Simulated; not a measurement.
Dissolving oxides in antipolar orthorhombic HfO2

Cells of 16 cation and 32 anion sites of antipolar orthorhombic HfO2, started on the undoped lattice; atoms and cell relaxed at PBE, the atoms first with the CHGNet potential, static lattice at 0 K. Guests replace Hf, one with an O vacancy next to it. Where both kinds of O site were run, the lower is taken. These are ordered model cells; other placings weren't searched. A relaxation keeps the symmetry of its start, so cells that end above P1 had no distortion open that lowers it, and may be saddles; none was kicked. Hf that leaves is counted as monoclinic HfO2.

Plane-wave PAW runs of the program, PBE at 420 eV, without spin–orbit coupling or a Hubbard term. No spin polarisation.

| cell | atoms gained or lost | volume at the end (Å³) | total energy (eV) | energy per guest cation (eV) |
|---|---|---|---|---|
| unchanged | – | 543.1 | -269785.764 | – |
| with one Ba and one O vacancy | +1 Ba, −1 Hf, −1 O | 560.9 | -259442.601 | +1.03 |
| with one Ca and one O vacancy | +1 Ca, −1 Hf, −1 O | 553.7 | -255310.894 | +0.91 |
| with one Mg and one O vacancy | −1 Hf, +1 Mg, −1 O | 544.6 | -255416.469 | +1.75 |
| with one Sr and one O vacancy | −1 Hf, −1 O, +1 Sr | 557.0 | -257037.937 | +0.78 |
| with one Zn and one O vacancy | −1 Hf, −1 O, +1 Zn | 546.2 | -256808.805 | ? |

References, each relaxed at the same level, as energy of the whole oxide per cation: Ba from rock-salt BaO, -6519.546 eV; Ca from rock-salt CaO, -2387.723 eV; Hf from monoclinic HfO2, -16861.680 eV; Mg from rock-salt MgO, -2494.139 eV; Sr from rock-salt SrO, -4114.629 eV; Zn from wurtzite ZnO, -3886.847 eV.

Task: Work out the missing value, for «with one Zn and one O vacancy», and say where it stands among the rows.

Result: [-256808.805 − (-269785.764) + 1 × (-16861.680) − 1 × (-3886.847)] / 1 = +2.13 eV, number 5 of 5 from the lowest. A positive value means that the change costs energy against the references at 0 K, at PBE.
